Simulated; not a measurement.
# CsI: thickness series

Consider CsI in the CsCl type structure (space group Pm-3m, No. 221; a = 4.667 Å). Axes: x, y, z lie along the cube axes.

Free-standing slabs (2 atom(s) a layer) normal to [110] with 15 Å of vacuum; in-plane cell held at bulk, atoms relaxed within the starting symmetry. This keeps the single layer exactly flat, while the faces of the thicker slabs rumple.

Computed with PBE, spin-orbit coupling left out.

Notes on the quantities. excess energy per area of both faces: slab less bulk energy over the cell's area: twice a surface energy.

```csv
variant,excess energy per area of both faces,band gap,thickness between the outermost nuclei
base,–,3.69 eV,–
1 layer,–,[?],–
2 layers,0.20 J/m²,3.44 eV,3.29 Å
3 layers,0.21 J/m²,3.28 eV,6.58 Å
4 layers,0.21 J/m²,3.36 eV,9.88 Å
5 layers,0.21 J/m²,3.36 eV,13.19 Å
6 layers,0.21 J/m²,3.37 eV,16.48 Å
7 layers,0.21 J/m²,3.38 eV,19.78 Å
```

Some entries are withheld; estimate them.


- 1 layer, band gap: 2.70 eV

Slab and bulk use different k-meshes, which limits the precision of the excess energy. With I present, leaving out spin-orbit coupling can change the band edges. Whether these cells are dynamically stable was not tested.
